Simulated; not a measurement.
```cif
data_BrTl
_chemical_formula_sum 'Tl1 Br1'
_space_group_name_H-M_alt 'Pm-3m'
_space_group_IT_number 221
_space_group_name_Hall '-P 4 2 3'
_cell_length_a 3.99142
_cell_length_b 3.99142
_cell_length_c 3.99142
_cell_angle_alpha 90.000
_cell_angle_beta 90.000
_cell_angle_gamma 90.000
loop_
_atom_site_label
_atom_site_type_symbol
_atom_site_symmetry_multiplicity
_atom_site_Wyckoff_symbol
_atom_site_fract_x
_atom_site_fract_y
_atom_site_fract_z
_atom_site_occupancy
Tl1 Tl 1 a 0.00000 0.00000 0.00000 1
Br1 Br 1 b 0.50000 0.50000 0.50000 1
```

Levels: band masses from r2SCAN+D4 with spin-orbit coupling, rigid bands; dielectric response from r2SCAN+D4.

Question: Estimate the Fröhlich constants and the polar-limited mobilities at 300 K.

Answer: electrons: mass 0.33 mₑ, α = 3.0, about 30 cm²/(V·s) by Feynman's variational polaron with Hellwarth and Biaggio's mobility; holes: mass 0.46 mₑ, α = 3.5, about 16.5 cm²/(V·s) by Feynman's variational polaron with Hellwarth and Biaggio's mobility (ε∞ 5.5, static ε 53, LO 13.5 meV).

Model: isotropic Fröhlich coupling of one parabolic band to one effective longitudinal optical (LO) phonon, from the dielectric constants and phonon modes at the zone centre, chosen so that α equals the sum over the polar modes. Acoustic, nonpolar, intervalley and impurity scattering are left out, and they lower the mobility further; with several valleys or bands the averaged mass is a rough stand-in. Semilocal functionals tend to overestimate ε∞, which makes α low and the mobility high.
